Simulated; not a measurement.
Results of BLYP (plane waves, PAW) for TeO2 (P2₁2₁2₁, No. 19).

Run with plane-wave cutoff 520 eV, 8×8×4 k mesh (along the axes of the cell as run), Fermi–Dirac smearing 0.01 eV, scalar-relativistic PAW data made under PBE.

Cell (relaxed at this level):

```xyz
12
Lattice="4.6572 0.0000 0.0000 0.0000 5.3769 0.0000 0.0000 0.0000 9.0021" Properties=species:S:1:pos:R:3 pbc="T T T"
Te     0.4929     5.0583     0.9536
Te     2.8215     3.0070     8.0485
Te     4.1643     2.3699     3.5474
Te     1.8357     0.3185     5.4547
O      0.6728     4.0191     2.5128
O      3.0014     4.0461     6.4893
O      3.9844     1.3307     1.9882
O      1.6558     1.3577     7.0139
O      3.3640     4.5891     0.3742
O      1.0354     3.4762     8.6279
O      1.2931     1.9006     4.1269
O      3.6217     0.7878     4.8752
```

What does this level give for the bulk modulus B0, band gap, smallest direct gap on the k points sampled and direct gap at Γ?


* **bulk modulus B0**: 11.7 GPa
* **band gap**: 2.92 eV
* **smallest direct gap on the k points sampled**: 3.15 eV
* **direct gap at Γ**: 3.35 eV

Note: the cell is over a tenth larger than the published one: the level's own overestimate first of all, though another phase or state, or a fault of the published cell, is possible; the bulk modulus comes from volumes at which shape and atoms were relaxed.

Spin–orbit coupling is not included.

The computed numbers hold no vibrational or temperature effects.
